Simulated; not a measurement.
**ZnGeP2: response to strain**

The parent structure is ZnGeP2 in the chalcopyrite structure (space group I-42d, No. 122; a = 5.500 Å, c = 10.844 Å). Axes: x, y, z lie along a, b, c of the conventional cell.

Strains are applied to the cell and any free atomic positions relax; under biaxial strain the out-of-plane vector relaxes too.

All numbers come from plane-wave PAW DFT at the PBE level (unnamed code 420 eV), no spin-orbit coupling.

Notes on the quantities. pressure: mean of the normal stresses, compression positive; energy relative to the base: free energy F.

```csv
change,pressure,shortest interatomic distance,energy relative to the base
base,0.0 kbar,2.360 Å,0 meV/atom
"biaxial strain +1.50 %, plane normal [001], relaxed out of plane",-11.8 kbar,2.369 Å,+3.5 meV/atom
"biaxial strain +3.58 %, plane normal [001], relaxed out of plane",-26.0 kbar,2.382 Å,+19 meV/atom
uniaxial strain ε_xx = +4.35 %,-28.7 kbar,2.385 Å,+14 meV/atom
```

Whether these cells are dynamically stable was not tested.
